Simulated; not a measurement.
Consider O vacancy in rutile SnO2, neutral cell. The step: one O atom jumps into the vacancy from a nearby O site; the atom moves 2.67 Å along (-0.39, -0.39, 0.00) of the unit cell; the moving atom starts with neighbours Sn at 2.09, 2 Sn at 2.10 Å and ends with Sn at 2.09, 2 Sn at 2.10 Å. DFT values are from the program (plane-wave PAW, 420 eV unless said) in a cell of 72 host sites, spin-restricted, static, with no finite-size correction. The charge state is imposed; whether it is stable for some Fermi level was not computed. Forms of the defect that were not tried may lie lower. For the PBE band: the program found a first-order saddle point.

| Level | Forward barrier (eV) | Cost of the band or of the saddle's single point |
|---|---|---|
| CHGNet universal potential (has no charge state), its own band | 1.32 | - |
| PBE, one k-point at (0.250, 0.250, 0.250), band relaxed | 1.76 | around 30 core-minutes (rough) |
| PBE, a 2×2×2 k-point mesh shifted by half a step, same geometries | 1.76 | about 120 core-seconds (a rough figure) |
| r2SCAN at 500 eV, one k-point at (0.250, 0.250, 0.250), same geometries | 1.92 | around 60 core-seconds (rough) |

The program is an electronic-structure code.
